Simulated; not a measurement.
Output of an unnamed-code run (abridged):

```
WARN dft: RAYON_NUM_THREADS=1 ignored (pool sized by the plan → 1); use --threads N
Pseudopotentials: kind: paw
Pseudopotential: Zr, paw, valence charge 12
Crystal: 4 atoms, lattice volume = 159.495 Å³
Basis set: ecut = 420.4159175005146 eV, 3167 PW (Γ)
Bands: 29, of which v1, the nominal top of the filled ones, is band 24 counted from 1 (23 counted from 0)
Symmetry: 1 space group operations
Space group: P1 (ITA 1), of the structure as read, at distance tolerance 5.4e-5 Å
k-points: 25 of 49 (time reversal used)
PAW frozen core: Zr, regenerated for the run's functional, and the local potential with it
Initial density: superposition of atomic densities (neutral atoms: chi_scale 0, normalization atom), corrected by the library's trained network
Initial wavefunctions: pseudopotential atomic-orbital guess
Eigensolver: davidson
Functional: x = slater, c = lda
SCF iter   1: F=—  HF=-16307.666271 eV  |F-HF|=—  |Δ(HF+E_count)|=         —  Δρ=7.28e-3  dr2=1.07e0  ethr=1.77e-3  ⟨swp⟩=4.0  Hψ=6358  notcnv=0
all-band conjugate gradients solve this SCF's bands
automatic band count: the SCF goes on with 34 bands, as 29 were too few: the levels above may hold too much charge
preconditioner: auto → LDOS
SCF iter   2: F=—  HF=-16307.641001 eV  |F-HF|=—  |Δ(HF+E_count)|=   2.53e-2  Δρ=1.52e-3  dr2=1.27e-2  ethr=1.77e-3  ⟨swp⟩=1.0  Hψ=1050  notcnv=0
SCF iter   3: F=—  HF=-16307.640655 eV  |F-HF|=—  |Δ(HF+E_count)|=   3.46e-4  Δρ=6.61e-4  dr2=5.66e-3  ethr=2.65e-5  ⟨swp⟩=2.6  Hψ=1328  notcnv=0
SCF iter   4: F=—  HF=-16307.640330 eV  |F-HF|=—  |Δ(HF+E_count)|=   3.25e-4  Δρ=2.05e-4  dr2=5.69e-4  ethr=1.18e-5  ⟨swp⟩=1.1  Hψ=828  notcnv=0
SCF iter   5: F=—  HF=-16307.640311 eV  |F-HF|=—  |Δ(HF+E_count)|=   1.85e-5  Δρ=5.47e-5  dr2=3.42e-5  ethr=1.19e-6  ⟨swp⟩=1.3  Hψ=861  notcnv=0
SCF iter   6: F=—  HF=-16307.640193 eV  |F-HF|=—  |Δ(HF+E_count)|=   1.19e-4  Δρ=1.47e-5  dr2=1.17e-6  ethr=7.12e-8  ⟨swp⟩=2.0  Hψ=1062  notcnv=0
SCF iter   7: F=-16307.640193 eV  HF=-16307.640193 eV  |F-HF|=3.74e-8  |Δ(HF+E_count)|=   1.06e-7  Δρ=4.30e-6  dr2=8.53e-8  ethr=2.08e-10  ⟨swp⟩=10.6  Hψ=4017  notcnv=0
SCF 1 converged in 7 iterations: F = -16307.640193 eV  dr2 = 8.53e-8
SCF converged after 7 iterations
Free energy (F): -16307.640193 eV
Harris-Foulkes:  -16307.640193 eV  (|F-HF|=3.74e-8)
Internal energy: -16307.333501 eV  (E = F + TS)
E sigma→0 (E₀):  -16307.486847 eV
Entropy (-TS):   -0.306692 eV (-76.673 meV/atom)
Fermi energy:    6.306113 eV
--- Per-component energies (eV) ---
  E_band       = -750.064325
  E_kinetic    = 1327.327461
  E_local      = -15434.765416  (includes V_loc(G=0)·N_el)
  E_nonlocal   = 340.890547
  E_hartree    = 7054.081069
  E_xc         = -636.969569
  E_vxc        = -756.028738  (∫ρ·V_xc dr)
  E_paw        = -11397.565305  (= ΣΔE_a)
  E_vpaw       = -335.653390  (= ΣTr[D̂ρ^β])
  E_aug_tail   = 0.000092  (compensation charges beyond the density's cutoff)
  E_ewald      = 2438.186015
  E_core_change = 1.481604  (= ΣΔE_core)
  E_smearing   = -0.306692  (= −TS)
  E_closure    = -0.000000  (closes the sum)
  Σ components = -16307.640193   (vs F -16307.640193, Δ=0.00e0)
--- Forces (eV/Å), atoms counted from 1 ---
  atom   1  Zr     0.00636946    -0.00891991    -0.63069056
  atom   2  Zr    -0.01663486     0.00839457    -0.50649197
  atom   3  Zr     0.01243739    -0.00653737     0.66813493
  atom   4  Zr    -0.00217126     0.00706195     0.46903783
  max |Σ_I F_I| component: 9.77e-6 eV/Å
--- Stress (GPa, compression-positive) ---
       -5.416812      -0.049581      -0.005185
       -0.049581      -5.538103      -0.010682
       -0.005185      -0.010682      -3.781556
  P = ⅓ Tr σ = -4.9122 GPa (-49.122 kbar)
  The stress holds the Pulay correction. Without it, at fixed plane waves, as pw.x and ABINIT print it: P = -4.9205 GPa
--- Band table (eV; the first three rows and the last of 25) ---
  k-point 0: bands = ["-42.5414", "-42.5195", "-42.1790", "-42.0912", "-20.8577", "-20.7477", "-20.3453", "-20.2138", "-20.2138", "-20.1861", "-20.1857", "-19.9175", "-19.8794", "-19.8769", "-19.8028", "-19.7994", "1.1140", "1.9479", "2.8471", [...]
  k-point 1: bands = ["-42.5244", "-42.5024", "-42.1595", "-42.0783", "-20.8128", "-20.7269", "-20.4004", "-20.3449", "-20.2846", "-20.2463", "-20.2189", "-20.0306", "-19.9237", "-19.9146", "-19.8988", "-19.8239", "1.6618", "2.4724", "3.3802", [...]
  k-point 2: bands = ["-42.4858", "-42.4635", "-42.1142", "-42.0507", "-20.7364", "-20.7066", "-20.6477", "-20.6311", "-20.4001", "-20.3185", "-20.2916", "-20.2805", "-20.1080", "-19.9932", "-19.9361", "-19.8809", "2.9006", "3.4668", "4.1235", [...]
  k-point 24: bands = ["-42.4615", "-42.4390", "-42.0837", "-42.0355", "-20.8055", "-20.7826", "-20.6786", "-20.6507", "-20.4920", "-20.4218", "-20.3801", "-20.3483", "-20.1579", "-20.0743", "-19.9918", "-19.9504", "3.7685", "4.0066", "4.3984", [...]
```

The structure:

```
CELL_PARAMETERS angstrom
      3.21942     0.00000     0.00000
     -1.60971     2.78810     0.00000
      0.00000     0.00000    17.76890
ATOMIC_POSITIONS crystal
  Zr 0.00022 0.00443 0.71649
  Zr 0.00305 0.99744 0.42843
  Zr 0.33019 0.67052 0.28261
  Zr 0.66654 0.32761 0.57247
```

Q: Reconstruct the input of this run.

A: Other spellings and defaults could give the same log, and not every line can be read from it. The input that was run (DFT, LDA (PW92), plane waves, default PAW files made with PBE):

Unnamed-code input:
```yaml
# Zr
crystal:
  lattice:
    - [3.21942200, 0.00000000, 0.00000000]
    - [-1.60971100, 2.78810200, 0.00000000]
    - [0.00000000, 0.00000000, 17.76890000]
  atoms:
    - { symbol: Zr, position_ang: [-0.00643080, 0.01235408, 12.73125693] }
    - { symbol: Zr, position_ang: [0.01394171, -0.00714591, 7.61276536] }
    - { symbol: Zr, position_ang: [-0.01632247, 1.86948931, 5.02166883] }
    - { symbol: Zr, position_ang: [1.61852578, 0.91340452, 10.17221549] }
basis:
  ecutwfc: 30.9 Ry
kpoints:
  mp_grid:
    grid: [7, 7, 1]
hamiltonian:
  xc: lda
  pseudopotentials:
    kind: paw
scf:
  occupations:
    method: gaussian
    width: 0.02 Ry
output:
  forces: true
  eigenvalues: true
  stress: true
```

The starting cell was generated: these elements placed on a structure prototype, without a prior relaxation; it need not be a known phase or ordering of this composition. The slab is cut from that crystal, and its faces are unrelaxed. Its atoms were displaced at random.

The unnamed code is a program for electronic structure.
